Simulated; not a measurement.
Starting structure for O on the 1x1 (10-10) surface of wurtzite AlN (cut with top plane Al + N), one in a 1x1 cell, started at the site 'hollow Al-Al-N-N'.

Host crystal: wurtzite AlN, with a band gap (PBE, scalar-relativistic without spin-orbit coupling).

```
CELL_PARAMETERS angstrom
      3.13025     0.00000     0.00000
      0.00000     5.01816     0.00000
      0.00000     0.00000    28.50000
ATOMIC_POSITIONS crystal
  Al 0.50000 0.02241 0.35083
  N  0.50000 0.37314 0.34316
  Al 0.00000 0.48987 0.37024
  N  0.00000 0.87145 0.37292
  Al 0.00000 0.99850 0.43815
  N  0.00000 0.37756 0.43675
  Al 0.50000 0.49439 0.46754
  N  0.50000 0.87668 0.46832
  Al 0.50000 0.99439 0.53246
  N  0.50000 0.37668 0.53168
  Al 0.00000 0.49850 0.56185
  N  0.00000 0.87756 0.56325
  Al 0.00000 0.98987 0.62976
  N  0.00000 0.37145 0.62708
  Al 0.50000 0.52241 0.64917
  N  0.50000 0.87314 0.65684
  O  0.06864 0.68066 0.68842
```

Computed with PBE (plane waves to 420 eV, PAW).

Model: 17-atom slab, 8.9 Å thick at the start under the adsorbate (thin: gaps and levels are the slab's own), 6x4x1 mesh, Fermi-Dirac 0.01 eV, dipole correction, 8 atoms held, the rest relaxed; no symmetry held; spin-polarised, no spin-orbit, no U, no dispersion correction. Held atoms (counted from 1): 1, 2, 3, 4, 5, 6, 7, 8.

**Question.** Which atoms move most when this structure relaxes, how far, and what energy is gained?

**Answer.** the energy falls by 3.06 eV; the adsorbate paired with a surface N atom. The run ends with a moment of 0.0 μB a cell. At the end it is bonded to Al + N. In PBE it is, or lies within 0.03 eV of, the lowest of the starts that converged. Moves over a fifth of the largest (Å, atoms counted from 1):

| atom | Δx | Δy | Δz |
|---|---|---|---|
| O17 | 1.34 | 0.20 | 0.37 |

Path of the relaxation:

```csv
step,E − E_final (eV)
1,3.062
2,1.718
4,0.515
5,0.279
6,0.117
7,0.041
9,0.000
10,0.000
```
